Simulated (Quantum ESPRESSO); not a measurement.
Short convergence ladders for SnO (P4mm, 4 atoms in the cell)

```yaml
crystal:
  lattice:
    - [3.78100, 0.00000, 0.00000]
    - [0.00000, 3.78100, 0.00000]
    - [0.00000, 0.00000, 4.81580]
  atoms:
    - { symbol: Sn, position: [0.50000, 0.00000, 0.77238] }
    - { symbol: Sn, position: [0.00000, 0.50000, 0.23800] }
    - { symbol: O, position: [0.50000, 0.50000, 0.00000] }
    - { symbol: O, position: [0.00000, 0.00000, 0.00000] }
```

Base method: PBEsol, GBRV 1.5 ultrasoft (PBESOL) pseudopotentials (plane waves; Quantum ESPRESSO 7.5).

Base settings: ecutwfc = 40 Ry; ecutrho = 200 Ry; occupations = smearing; smearing = fd; degauss = 0.00147 Ry; potentials = {Sn: sn_pbesol_v1.4.uspp.F.UPF, O: o_pbesol_v1.2.uspp.F.UPF}; K_POINTS = automatic 3 3 2 0 0 0; conv_thr = 1e-10 Ry; mixing_beta = 0.5.

The count of work is k-points × plane waves × bands × iterations; it is no time. Core times come from one kind of shared machine, to one figure; runs under 30 s give none.

**The cutoff for other potential files**

Level: DFT, PBEsol, plane waves, SSSP 1.1.2 efficiency (PBE) pseudopotentials.

In this ladder: pseudopotentials = {Sn: Sn_pbe_v1.uspp.F.UPF, O: O.pbe-n-kjpaw_psl.0.1.UPF}; input_dft = pbesol. Moved along: ecutrho.

The second cell is the first with its lattice scaled by 0.98.

The mesh stays at the base's, so the ladder's end is converged at best in this setting alone.

Only quantities that move along the ladder and can be compared are tabulated; the gap is left out on so coarse a mesh.

| ecutwfc | free energy less the last step's (meV/atom) | energy of the compressed cell less the first (meV/atom) | pressure (GPa) | largest difference of a force vector from the last step's (eV/Å) | count of work / last |
|---|---|---|---|---|---|
| 25 Ry | 1510.52 | 52.04 | -48.74 | 0.151 | 0.12 |
| 30 Ry | 448.27 | 65.02 | -16.59 | 0.033 | 0.16 |
| 38 Ry | 63.12 | 46.99 | 0.40 | 0.003 | 0.22 |
| 47 Ry | 21.02 | 46.00 | 3.37 | 0.002 | 0.31 |
| 55 Ry | 14.29 | 45.94 | 3.47 | 0.001 | 0.39 |
| 66 Ry | 8.63 | 45.82 | 3.47 | 0.001 | 0.51 |
| 82 Ry | 1.88 | 45.78 | 3.59 | 0.001 | 0.70 |
| 110 Ry | 0.00 | 45.80 | 3.62 | 0.000 | 1.0 |

Coarsest ecutwfc that holds the energy of the compressed cell less the first within 1 meV/atom of the last step, with all finer ones: 47 Ry, at 0.31 of the last step's count of work; the step before is off by 1.2 meV/atom.

Coarsest ecutwfc that holds the free energy within 5 meV/atom of the last step, with all finer ones: 82 Ry; the step before is off by 8.6 meV/atom.

Coarsest ecutwfc that holds the pressure within 1 GPa of the last step, with all finer ones: 47 Ry, at 0.31 of the last step's count of work; the step before is off by 3.2 GPa.

At the lowest cutoff the pressure lies 52.4 GPa under the last step's, the usual sign of Pulay stress in an incomplete plane-wave basis.

**The relaxed cell against the cutoff**

On SnO (P4/nmm, 4 atoms in the cell): atoms on their sites.

In this ladder: calculation = vc-relax; tprnfor = default; tstress = default. Moved along: ecutrho.

The mesh stays at the base's, so the ladder's end is converged at best in this setting alone.

Only quantities that move along the ladder and can be compared are tabulated; the gap is left out on so coarse a mesh.

| ecutwfc | relaxed volume (Å³/atom) | relaxation steps | core time / last (rough) |
|---|---|---|---|
| 20 Ry | 11.712 | 6 | – |
| 24 Ry | 13.088 | 6 | – |
| 28 Ry | 14.329 | 7 | 0.1 |
| 34 Ry | 16.196 | 8 | 0.2 |
| 40 Ry | 16.714 | 11 | 0.3 |
| 48 Ry | 16.258 | 10 | 0.4 |
| 60 Ry | 16.855 | 10 | 0.6 |
| 80 Ry | 16.779 | 10 | 1 |

Coarsest ecutwfc that holds the relaxed volume within 0.084 Å³/atom: not settled: the last two steps still differ by 0.076 Å³/atom, over half the tolerance, so the ladder does not show it.

At the lowest cutoff the cell relaxes to a volume 30 % smaller than at the highest.

On the base run: the starting cell has typed, rounded lattice constants, without a prior relaxation at this level. Its lattice was rescaled by up to half a per cent. One atom was moved a little off its site on purpose. In the base run, forces exceed 1 eV/Å.
